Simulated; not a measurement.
The reference is CaS in the rock salt structure (space group Fm-3m, No. 225; a = 5.7120 Å). Axes: x, y, z lie along the cube axes.

Calculations: PBE (plane waves to 420 eV, PAW, scalar-relativistic without spin-orbit coupling).

For the base:

```
Property     Result
--------  ---------
Pressure  -0.01 GPa
```

Modification: biaxial strain +1.25 %, plane normal [111], relaxed out of plane (Cartesian); in-plane vectors clamped, the third vector and the atoms free.

### Question
Predict the new pressure and out-of-plane strain.

### Answer
The pressure (mean of the normal stresses, compression positive) decreases by 0.90 GPa, from -0.01 GPa to -0.91 GPa; the out-of-plane strain comes out as -0.86 %.

Stability against distortions was not tested.

The program is a code for electronic structure.
